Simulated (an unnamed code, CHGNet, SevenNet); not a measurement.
# TaS2 (R3m, No. 160, 3 atoms in the cell; start mp-10014; a measured phase of this formula has another space group): properties by level of theory

| level (code) | equilibrium lattice constant a (Å) | c axis length (Å) |
|---|---|---|
| CHGNet 0.3.0 | 3.342 | 20.843 |
| SevenNet-l3i5 | 3.346 | [?] |
| PBE (unnamed code) | 3.341 | 20.914 |
| PBEsol (unnamed code) | 3.294 | 18.439 |

Q: Some entries are withheld; supply them.

A: 
- SevenNet-l3i5, c axis length (Å): 21.625

Caveats: the relaxation could not lower the start's symmetry, so the cell can be a saddle point above a distorted one (CHGNet 0.3.0, SevenNet-l3i5, PBE, PBEsol). The unnamed code's density-functional and Hartree–Fock values are scalar-relativistic unless marked +SOC, with PAW data made under PBE.

Computed values are for the static lattice. TaS2 is layered, and no dispersion correction was added at any level here. PBE, and potentials trained on it, bind such layers too weakly, so their c axis is too long and poorly determined.

A start named mp-… is a Materials Project structure, which need not be a measured phase.

The unnamed code is an electronic-structure program.
